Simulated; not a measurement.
Consider GaSb in the zinc blende structure (space group F-43m, No. 216; a = 6.214 Å).

Calculations: PBE, scalar-relativistic without spin-orbit coupling.

For the base:

- Gap character = absent (PBE closes the gap here; real GaSb is a semiconductor with a direct gap)

Perturbation: a hydrostatic pressure of 45 GPa.

**Question.** What is the hole mass under this pressure?

**Answer.** The hole mass (degenerate bands, along [100]) is 0.11, 0.15, 0.15 mₑ (at Γ).

**Question.** How does this affect the gap character?

**Answer.** The gap character changes from absent to indirect, Γ → Γ–X (80 % along).

The change from no gap to a gap holds for PBE without spin-orbit coupling, not for real GaSb, which has a gap at zero pressure. The gap at 45 GPa is only 0.14 eV, and spin-orbit coupling, which is strong with Sb and raises the valence band edge, could close it. Load acts through the strain it causes; cell and atoms are relaxed under it. Effective masses come from finite differences of ±0.01 Å⁻¹. Whether these cells are dynamically stable was not tested. Tetrahedral semiconductors of this kind turn to denser phases somewhere between about 1 and 50 GPa; those were not computed. Zinc blende GaSb at 45 GPa is hypothetical, as the real crystal has turned to a denser phase well below this pressure. All final runs are without spin polarisation.
